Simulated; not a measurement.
Structure of amorphous Si₂₄O₅₀Sn (periodic cell): The frame is taken from the quench, at a set temperature of 300 K (mean kinetic temperature of the stretch 335 K), run with the CHGNet potential and a short-range wall. O atoms were pushed apart under 1.9 Å during the dynamics, to hinder bonds among them. The volume is set by the preparation, not predicted. It is a model cell: composition and starting density were chosen by hand, and all elements were melted together. The stretch lasted under a few ps.

```xyz
75
Lattice="10.4135 0.0000 0.0000 0.0000 10.4135 0.0000 0.0000 0.0000 10.4135" Properties=species:S:1:pos:R:3 pbc="T T T"
Si     1.1479     4.6201     6.3094
Si    10.4131     9.0438     0.2496
Si     1.9921     2.0201     2.7618
Si     8.5970     4.9408     6.5660
Si     4.4089     3.8315     3.4549
Si     1.5290     4.1541     9.3046
Si     4.5634     9.1232     9.1223
Si     6.6059     7.1006     2.8340
Si    10.3898     0.7043     4.8668
Si     8.5545     7.4385     8.5929
Si     9.8030     1.6832     9.7641
Si     8.4054     3.3697     1.5789
Si     2.7302    10.3591     0.5644
Si     9.3979     8.6041     3.2661
Si     8.4173     1.9816     6.8836
Si     5.4726     3.8589     0.5181
Si     3.7899     2.1893     9.2152
Si     3.8360     6.8646     4.3351
Si     1.1237     6.5898     3.9491
Si     6.9277     9.8421     7.4182
Si     7.2947     4.3040     3.9222
Si     4.2481     9.0395     6.2700
Si     0.6954     4.6299     1.5069
Si     5.8467     6.6644    10.1395
O      2.4788     7.4411     3.5571
O      7.9286     3.4881     7.0373
O     10.0142     4.3989     5.9561
O      9.5744     9.9921     4.1729
O      5.2999     7.3516     3.7415
O      3.7628     7.5876     5.7788
O      1.9641     3.2916     6.0284
O      7.7713     5.2012     5.1702
O      7.3105     6.9773     9.5212
O      5.9733     8.9649     6.4172
O      7.0329     3.6391     0.7985
O      1.1172     0.2861     5.9909
O      9.5041     4.5796     1.3792
O      1.4331     5.9745     5.4414
O      9.9142     7.9351     9.4576
O      9.3813     1.7638     5.6358
O      6.9418     5.4938     2.8851
O      9.0934     2.1112     0.8404
O      3.2356     2.6488     3.6669
O      8.7708     6.0873     7.6768
O      7.8017     8.2311     3.2483
O      7.2595     0.8564     6.6455
O      1.5429     3.2384     1.7099
O      1.6407     9.1322     0.4886
O      5.8307     3.4814     4.2226
O      4.7239     7.5548     9.4077
O      9.0627     1.6038     8.3528
O      2.6692     1.1699     9.9484
O      9.7801     8.7696     1.6821
O      1.2330     5.2400     0.0824
O      5.9464     9.9062     8.8056
O      4.0145     1.7245     7.6232
O      2.6790     0.6516     2.0779
O      4.0782     9.5702     0.1862
O      8.1657     8.8371     7.8568
O     10.1370     7.4267     4.0459
O      5.3963     5.1735     9.9035
O      1.3512     4.9990     7.9010
O      3.8796     5.2298     4.1042
O     10.0919     0.0855    10.0841
O      6.1242     7.1665     1.2579
O      0.7753     1.5670     3.6935
O      3.6070     9.3208     7.7758
O      0.6249     2.7649     9.5676
O      3.7477    10.2745     5.3513
O      1.0643     5.5903     2.6898
O      8.2403     3.1986     3.1609
O      4.6223     4.0759     1.9054
O      3.1139     3.6743     9.3202
O      5.0863     2.4537    10.1201
Sn     2.7193     1.4095     6.1968
```

Level of theory: PBE, scalar-relativistic without spin-orbit coupling (plane waves to 420 eV, PAW). Sampling: the zone centre alone; Fermi-Dirac width 0.02 eV; no spin polarisation.

Q: What static pressure (without the ions' kinetic part) does the frame have on this sampling and cutoff?

A: 0.15 GPa

Q: Give the DFT forces beside those of the CHGNet potential, and the mean absolute difference of the components.

A: 
```csv
atom,Fx,Fy,Fz,Fx CHGNet,Fy CHGNet,Fz CHGNet
Si1,0.22,0.60,1.15,0.11,0.64,0.99
Si2,1.04,-0.68,-2.21,1.07,-0.70,-2.13
Si3,1.04,-0.03,-1.39,1.17,-0.13,-1.00
Si4,0.29,-1.95,-1.02,0.23,-2.04,-0.98
Si5,-0.21,0.05,1.92,-0.48,-0.20,1.87
Si6,0.58,-0.08,-0.47,0.54,-0.17,-0.30
Si7,0.12,-0.07,-0.24,-0.02,0.17,-0.19
Si8,0.11,0.63,-1.22,0.13,0.66,-1.07
Si9,1.39,2.76,1.37,1.26,2.68,1.21
Si10,0.26,0.96,1.64,0.37,0.90,1.64
Si11,0.36,-0.39,1.96,0.55,-0.37,1.91
Si12,1.26,0.31,-1.89,1.16,0.38,-1.80
Si13,-0.45,-0.66,1.58,-0.45,-0.59,1.52
Si14,-1.82,1.06,-0.58,-1.67,1.16,-0.44
Si15,0.18,-1.17,1.29,0.20,-1.06,1.03
Si16,-0.23,-0.06,-1.17,-0.29,-0.14,-1.12
Si17,-1.89,-0.06,-0.65,-1.79,-0.38,-0.57
Si18,0.78,0.05,-1.51,0.68,0.15,-1.30
Si19,0.73,0.26,0.09,0.62,0.27,0.17
Si20,-1.43,-1.05,0.60,-1.26,-0.96,0.59
Si21,-2.22,-0.33,0.23,-2.02,-0.45,0.16
Si22,1.89,0.66,0.80,1.80,0.49,0.62
Si23,0.31,-0.40,-1.10,0.33,-0.32,-1.16
Si24,1.24,2.31,0.81,1.24,2.31,0.66
O25,0.39,-0.06,0.52,0.41,-0.02,0.44
O26,-0.71,1.58,0.47,-0.74,1.53,0.55
O27,-0.80,0.23,0.50,-0.74,0.33,0.53
O28,-1.05,-2.57,-1.56,-1.04,-2.57,-1.65
O29,-0.66,0.53,0.34,-0.51,0.49,0.22
O30,0.08,-0.74,0.34,0.05,-0.77,0.41
O31,1.02,-1.54,-0.34,0.98,-1.50,-0.34
O32,0.17,0.43,1.13,0.16,0.47,1.02
O33,0.76,-0.04,-0.61,0.71,-0.11,-0.53
O34,-1.88,0.16,-0.63,-1.81,0.25,-0.62
O35,0.29,0.13,0.34,0.31,0.15,0.36
O36,-0.80,0.02,-0.26,-0.79,0.03,-0.07
O37,-0.76,-0.19,0.06,-0.79,-0.22,0.09
O38,0.44,0.01,-0.80,0.39,0.00,-0.74
O39,-0.30,-0.09,1.04,-0.26,-0.11,1.04
O40,0.97,-0.51,-0.99,1.03,-0.59,-0.92
O41,0.68,0.41,-0.15,0.77,0.46,-0.12
O42,0.32,-1.04,-1.60,0.27,-1.05,-1.67
O43,0.78,0.23,0.38,0.76,0.37,0.15
O44,0.14,0.31,-0.68,0.13,0.42,-0.68
O45,-1.26,-1.38,-0.34,-1.33,-1.47,-0.34
O46,-0.51,-1.05,1.21,-0.52,-1.04,1.19
O47,-0.04,-1.37,1.11,-0.11,-1.23,1.01
O48,-0.80,0.03,-0.36,-0.87,0.10,-0.36
O49,0.54,0.27,-0.36,0.72,0.28,-0.31
O50,0.19,-1.00,-0.63,0.17,-1.06,-0.60
O51,-0.52,0.18,-0.48,-0.52,0.21,-0.35
O52,0.72,0.93,-1.51,0.73,0.93,-1.40
O53,-0.39,-0.32,1.51,-0.39,-0.29,1.52
O54,0.12,-0.55,-0.14,0.11,-0.58,-0.21
O55,1.49,0.90,-0.64,1.46,0.82,-0.65
O56,0.11,0.57,1.58,0.08,0.66,1.49
O57,-0.71,0.68,-0.52,-0.63,0.62,-0.55
O58,0.39,0.78,0.32,0.45,0.79,0.33
O59,-0.13,0.74,-1.17,-0.21,0.72,-1.23
O60,1.20,-0.62,0.22,1.17,-0.63,0.13
O61,-0.50,-2.66,1.15,-0.50,-2.66,1.15
O62,-0.52,-0.50,0.25,-0.48,-0.50,0.24
O63,-0.45,0.42,0.68,-0.46,0.42,0.63
O64,-0.25,1.86,-0.43,-0.31,1.76,-0.45
O65,-0.25,0.32,0.65,-0.29,0.29,0.64
O66,-0.42,-0.07,0.40,-0.49,-0.10,0.43
O67,0.21,-0.42,0.75,0.16,-0.39,0.66
O68,-0.40,0.64,-0.73,-0.39,0.64,-0.69
O69,-0.03,0.95,-0.25,0.19,0.74,-0.29
O70,-0.12,0.43,1.40,-0.11,0.41,1.35
O71,-0.38,0.09,1.54,-0.42,0.12,1.50
O72,0.28,-0.19,-2.35,0.36,-0.12,-2.37
O73,-1.35,0.19,-0.31,-1.39,0.27,-0.35
O74,0.88,0.26,0.62,0.93,0.34,0.72
Sn75,0.29,-0.12,-0.64,0.13,0.08,-0.67
```
(forces in eV/Å)
Mean absolute difference 0.068 eV/Å against an r.m.s. DFT component of 0.92 eV/Å.
